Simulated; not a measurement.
## Short convergence ladders for a (001) slab of Zn (cut from a parent of space group no. 194; 4 atoms in the cell)

```xyz
4
Lattice="2.6733 0.0000 0.0000 -1.3366 2.3151 0.0000 0.0000 0.0000 21.4621" Properties=species:S:1:pos:R:3 pbc="T T T"
Zn     1.3367     0.7717     9.4874
Zn     0.0000     1.5434     7.0000
Zn     1.3367     0.7717    14.4621
Zn     0.0000     1.5434    11.9747
```

Base method: PBE (plane waves, PAW).

Base settings: basis.ecutwfc = 30.9 Ry; kpoints.mp_grid.grid = 13 13 1; hamiltonian.xc = pbe; hamiltonian.pseudopotentials = {kind: paw} (the program's default PAW files); scf.occupations.method = gaussian; scf.occupations.width = 0.0073 Ry.

The count of work is k-points × plane waves × bands × iterations; it is no time. 

**The vacuum**

The mesh stays at the base's, so the ladder's end is converged at best in this setting alone.

Only quantities that move along the ladder and can be compared are tabulated.

| vacuum between outermost atoms (Å) | free energy less the last step's (meV/atom) | largest difference of a force vector from the last step's (eV/Å) | count of work / last |
|---|---|---|---|
| 3.0 | -53.53 | 0.191 | 0.31 |
| 4.0 | -23.38 | 0.211 | 0.34 |
| 5.0 | -9.70 | 0.074 | 0.34 |
| 6.0 | -4.32 | 0.021 | 0.32 |
| 7.0 | -1.73 | 0.008 | 0.34 |
| 8.0 | -0.62 | 0.003 | 0.41 |
| 10.0 | -0.07 | 0.000 | 0.41 |
| 12.0 | -0.01 | 0.000 | 0.45 |
| 14.0 | 0.00 | 0.000 | 0.58 |
| 17.0 | 0.00 | 0.000 | 0.65 |
| 20.0 | 0.00 | 0.000 | 0.74 |
| 25.0 | 0.00 | 0.000 | 0.87 |
| 30.0 | 0.00 | 0.000 | 1.0 |

Smallest vacuum between outermost atoms (Å) that holds the forces within 0.01 eV/Å of the last step, with all finer ones: 7.0, at 0.34 of the last step's count of work; the step before is off by 0.021 eV/Å.

Smallest vacuum between outermost atoms (Å) that holds the free energy within 1 meV/atom of the last step, with all finer ones: 8.0, at 0.41 of the last step's count of work; the step before is off by 1.7 meV/atom.

**The depth of the slab**

On a (001) slab of Zn (cut from a parent of space group no. 194; 2 atoms in the cell), and deeper slabs.

Surface energy = (E_slab − N e_bulk)/2A, with e_bulk from the bulk crystal on its finest mesh (560 k-points); errors per atom of slab and bulk, whose meshes differ, grow with N.

The mesh stays at the base's, so the ladder's end is converged at best in this setting alone.

Only quantities that move along the ladder and can be compared are tabulated.

```csv
atoms,unrelaxed surface energy (J/m²),count of work / last
2,0.436,0.052
4,0.311,0.14
6,0.368,0.29
8,0.305,0.41
10,0.284,0.58
12,0.247,1.0
```

State of the unrelaxed surface energy at the end of the ladder: still drifting one way, by 0.058 J/m² over the last two steps, so the last step is no safe reference.

On the base run: the starting cell has typed, rounded lattice constants, without a prior relaxation at this level. The slab is cut from that crystal, and its faces are unrelaxed. Its lattice was rescaled by up to half a per cent.

Keys are those of the program.
